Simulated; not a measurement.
**SiC: isotropic strain −0.77 %**

The parent structure is SiC in the wurtzite structure (space group P6_3mc, No. 186; a = 3.0919 Å, c = 5.0742 Å).

Modification: an isotropic linear strain of −0.77 %, atoms relaxed at fixed cell.

Computed with PBE (plane waves to 420 eV, PAW, without spin-orbit coupling), earlier PAW set. k-mesh 12×12×7 (Γ-centred); smearing 0.05 eV (Fermi–Dirac).

```tsv
quantity	base	changed	shift
volume per atom	10.50 Å³	10.26 Å³	-0.24 Å³
space group	P6_3mc (No. 186)	P6_3mc (No. 186)	–
shortest interatomic distance	1.893 Å	1.878 Å	-0.015 Å
energy relative to the base (free energy F)	0 meV/atom	+3.8 meV/atom	+3.8 meV/atom
band gap	2.31 eV	2.27 eV	-0.04 eV
gap character	indirect, Γ → K	indirect, Γ → K	–
mean gap deformation potential ΔEg/Δln V	–	+1.8 eV	–
width of the top valence band	3.85 eV	3.91 eV	+0.069 eV
electron mass (principal values)	0.27, 0.44, 0.44 mₑ (at K)	0.26, 0.43, 0.43 mₑ (at K)	–
valence-band top at Γ (three highest levels, from the VBM)	0.00, 0.00, -0.11 eV	0.00, 0.00, -0.11 eV	–
```

Masses are band curvatures over ±0.01 Å⁻¹ around the edge. Whether these cells are dynamically stable was not tested.

The program is a first-principles code.
